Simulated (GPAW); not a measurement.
## A short convergence ladder for Pt (Fm-3m, 1 atom in the cell)

```
Pt
1.0
    0.00000     1.95412     1.95412
    1.95412     0.00000     1.95412
    1.95412     1.95412     0.00000
Pt
1
Direct
  0.00000   0.00000   0.00000
```

Base method: PBEsol, GPAW PAW datasets PBEsol (made by gpaw-setup) (plane waves; GPAW 25.7.0).

Base settings: mode = pw; ecut = 550 eV; xc = PBEsol; kpts = 12 12 12; mesh shift (steps) = 0 0 0; occupations.name = methfessel-paxton; occupations.width = 0.1 eV; occupations.order = 0; nbands = -7; convergence.density = 1e-05 e/electron.

The count of work is k-points × plane waves × bands × iterations; it is no time. Core times come from one kind of shared machine, to one figure; runs under 30 s give none.

**The size of a vacancy's supercell**

On Pt (Fm-3m, 2 atoms in the cell), and larger cells.

Steps: 2 x 1 x 1 supercell, one Pt atom taken out, nothing relaxed; 2 x 2 x 1 supercell, one Pt atom taken out, nothing relaxed; and so on, with the mesh thinned in proportion.

Only quantities that move along the ladder and can be compared are tabulated.

```csv
atoms,unrelaxed vacancy energy (eV),count of work / last,core time / last (rough)
2,1.436,0.54,0.5
4,1.096,1.3,1
8,0.651,1.0,1
```

Smallest size that holds the unrelaxed vacancy energy within 0.1 eV: not settled: the last two steps still differ by 0.45 eV, over half the tolerance, so the ladder does not show it.

On the base run: the starting cell has typed, rounded lattice constants, without a prior relaxation at this level. Its lattice was rescaled by up to half a per cent. Spin polarisation is off.
